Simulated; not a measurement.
C: point defects

Consider a 28-atom supercell of C in the graphite type structure (space group P6_3/mmc, No. 194; a = 2.458 Å, c = 6.563 Å; layered, stacked along the Cartesian z axis) at its relaxed geometry.

One neutral defect a cell, atoms relaxed at fixed cell, without spin polarisation (a vacancy in graphite can carry a magnetic moment, which is left out here).

All numbers come from DFT with PBEsol-D3(BJ), PAW potentials and a 420 eV plane-wave cutoff, no SOC.

```tsv
change	largest displacement of a host atom from its site in the perfect cell	pressure
perfect supercell	–	0.0 GPa
S on a C site	1.53 Å	7.1 GPa
C vacancy	0.24 Å	-4.7 GPa
C interstitial (started 1.75 Å from the nearest host atom)	0.54 Å	3.9 GPa
```

With S and with the interstitial, whole layers slide along their plane, so the displacements there include this slide and aren't only local relaxation around the defect.

In so small a cell the defect repeats every few ångströms: this is an ordered compound, not a dilute defect.
